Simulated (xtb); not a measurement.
xtb 6.7.1, GFN1-xTB: COc1ccc(-c2ccc3c(c2)C(C)(C)c2cc(-c4ccc5c(c4)sc4cc(C)ccc45)ccc2-3)cc1, 65 atoms. The geometry is a generated start, not checked to be a minimum at this level.

| Property | Value |
|---|---|
| method | GFN1-xTB |
| --acc | 1 (default) |
| --etemp (K) | 300 (default) |
| detailed input (--input) | none: ANC optimiser, Lindh (1995) Hessian, microcycle=20, maxdispl=1.0, hlow=0.01 (default) |
| basis functions | 210 |
| valence electrons | 180 |

The structure is relaxed from this start with --opt LEVEL for the levels crude, sloppy, loose, lax, normal, tight, vtight, extreme, once each. Up to the end of the extreme run atoms move by at most 0.72 Å along an axis.

What is the loosest level that ends within 20 meV of the extreme run, and how many cycles does it take?

loose: 20 cycles against 67, ending 4.5 meV above.

```csv
level,cycles,energy above the extreme run (meV),gradient norm (eV/Å)
crude,4,48,0.35
sloppy,7,34,0.15
loose,20,4.5,0.074
lax,20,4.5,0.074
normal,30,1.1,0.029
tight,44,0.12,0.0037
vtight,60,under 0.01,0.0020
extreme,67,—,0.0013
```
